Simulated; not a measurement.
**ZnTe under a change: biaxial strain +1.35 %, plane normal [111], relaxed out of plane**

Take ZnTe in the zinc blende structure (space group F-43m, No. 216; a = 6.179 Å) as the base. Axes: x, y, z lie along the cube axes.

It is then changed as follows: tensile biaxial strain of 1.35 % in the plane normal to [111], as in epitaxy on a mismatched substrate; the out-of-plane cell vector and the atoms relax.

Calculations: DFT with PBE, PAW potentials and a 420 eV plane-wave cutoff, spin-orbit coupling left out, earlier PAW set. Γ-centred 9×9×9 mesh, Fermi–Dirac width 0.05 eV.

```json
[
 {"quantity": "volume per atom", "base": "29.49 Å³", "changed": "30.07 Å³", "shift": "+0.58 Å³"},
 {"quantity": "space group", "base": "F-43m (No. 216)", "changed": "R3m (No. 160)", "shift": "–"},
 {"quantity": "energy relative to the base (free energy F)", "base": "0 meV/atom", "changed": "+3.0 meV/atom", "shift": "+3.0 meV/atom"},
 {"quantity": "pressure (mean of the normal stresses, compression positive)", "base": "0.0 kbar", "changed": "-7.9 kbar", "shift": "-7.97 kbar"},
 {"quantity": "band gap", "base": "1.07 eV", "changed": "0.91 eV", "shift": "-0.16 eV"},
 {"quantity": "gap character", "base": "direct at Γ", "changed": "direct at Γ", "shift": "–"},
 {"quantity": "electron mass (principal values)", "base": "0.077 mₑ (at Γ)", "changed": "0.073 mₑ (at Γ)", "shift": "–"},
 {"quantity": "hole mass (principal values)", "base": "–", "changed": "0.064, 2.1, 2.1 mₑ (at Γ)", "shift": "–"},
 {"quantity": "valence-band top at Γ (three highest levels, from the VBM)", "base": "0.00, 0.00, 0.00 eV", "changed": "0.00, -0.11, -0.11 eV", "shift": "–"},
 {"quantity": "valley order (the lowest conduction-band minima on the path, energy above the VBM, named in the base's zone)", "base": "Γ 1.07 eV; L along ⟨111⟩ 1.73 eV; a point along ⟨100⟩, about 0.9 Å⁻¹ from Γ 2.28 eV", "changed": "Γ 0.91 eV; L along [111] 1.49 eV; L along [1-1-1] 1.69 eV; a point along [001], about 0.9 Å⁻¹ from Γ 2.21 eV", "shift": "–"},
 {"quantity": "out-of-plane strain", "base": "–", "changed": "-0.74 %", "shift": "–"},
 {"quantity": "ratio −ε⊥/ε∥", "base": "–", "changed": "0.55", "shift": "–"},
 {"quantity": "mean in-plane stress (compression positive)", "base": "–", "changed": "-1.2 GPa", "shift": "–"}
]
```

Spin-orbit coupling, missing from the scalar runs, can matter with Te. Masses are band curvatures over ±0.01 Å⁻¹ around the edge. Stability against distortions was not tested.
